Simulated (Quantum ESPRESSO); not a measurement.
**Several settings converged on a (100) slab of LiI (cut from a parent of space group no. 225; 4 atoms in the cell)**

```
CELL_PARAMETERS angstrom
      4.27807     0.00000     0.00000
     -4.27807     4.27807     0.00000
      0.00000     0.00000    17.02501
ATOMIC_POSITIONS crystal
  I  0.00000 0.00000 0.41116
  I  0.00000 0.50000 0.58884
  Li 0.00000 0.00000 0.58884
  Li 0.00000 0.50000 0.41116
```

Base method: PBE, PseudoDojo standard norm-conserving (PBE) pseudopotentials (plane waves; Quantum ESPRESSO 7.5).

Base settings: ecutwfc = 75 Ry; occupations = smearing; smearing = fd; degauss = 0.0036749 Ry; mixing_mode = local-TF; potentials = {I: I.upf, Li: Li.upf}; K_POINTS = automatic 4 4 1 0 0 0; conv_thr = 1e-08 Ry; mixing_beta = 0.2.

The count of work is k-points × plane waves × bands × iterations; it is no time. Core times come from one kind of shared machine, to one figure; runs under 30 s give none.

**The vacuum**

The mesh stays at the base's, so the ladder's end is converged at best in this setting alone.

Only quantities that move along the ladder and can be compared are tabulated.

At 3.0 Å the vacuum is about as wide as the spacing of the crystal's own layers, so the slabs close up into nearly the bulk crystal, and that row describes no open surface.

```csv
vacuum between outermost atoms (Å),free energy less the last step's (meV/atom),largest difference of a force vector from the last step's (eV/Å),gap on the mesh (eV),count of work / last,core time / last (rough)
3.0,-129.53,0.289,4.219,0.11,–
5.0,-14.70,0.040,3.723,0.17,0.09
10.0,0.01,0.001,3.977,0.31,0.1
14.0,0.00,0.000,4.024,0.47,0.4
25.0,0.00,0.000,4.027,1.0,1
```

Smallest vacuum between outermost atoms (Å) that holds the free energy within 2 meV/atom of the last step, with all finer ones: 10.0, at 0.31 of the last step's count of work and about 0.1 of the last step's time; the step before is off by 15 meV/atom.

Smallest vacuum between outermost atoms (Å) that holds the gap on the mesh within 0.01 eV of the last step, with all finer ones: 14.0, at about 0.4 of the last step's time; the step before is off by 0.050 eV.

Smallest vacuum between outermost atoms (Å) that holds the forces within 0.01 eV/Å of the last step, with all finer ones: 10.0, at 0.31 of the last step's count of work and about 0.1 of the last step's time; the step before is off by 0.040 eV/Å.

**The plane-wave cutoff**

The mesh stays at the base's, so the ladder's end is converged at best in this setting alone.

Only quantities that move along the ladder and can be compared are tabulated.

| ecutwfc | free energy less the last step's (meV/atom) | gap on the mesh (eV) | count of work / last | core time / last (rough) |
|---|---|---|---|---|
| 38 Ry | 623.64 | 4.057 | 0.20 | – |
| 52 Ry | 58.04 | 4.030 | 0.30 | 0.3 |
| 75 Ry | 0.29 | 4.024 | 0.51 | 0.6 |
| 112 Ry | 0.00 | 4.024 | 1.0 | 1 |

Coarsest ecutwfc that holds the free energy within 1 meV/atom of the last step, with all finer ones: 75 Ry; the step before is off by 58 meV/atom.

Coarsest ecutwfc that holds the gap on the mesh within 0.01 eV of the last step, with all finer ones: 52 Ry, at 0.30 of the last step's count of work and about 0.3 of the last step's time; the step before is off by 0.033 eV.

On the base run: the starting cell has typed, rounded lattice constants, without a prior relaxation at this level. The slab is cut from that crystal, and its faces are unrelaxed. Its lattice was rescaled by up to half a per cent. Spin-orbit coupling is off. Spin polarisation is off, though cut faces can carry moments; a gap of a slab can lie between surface states.
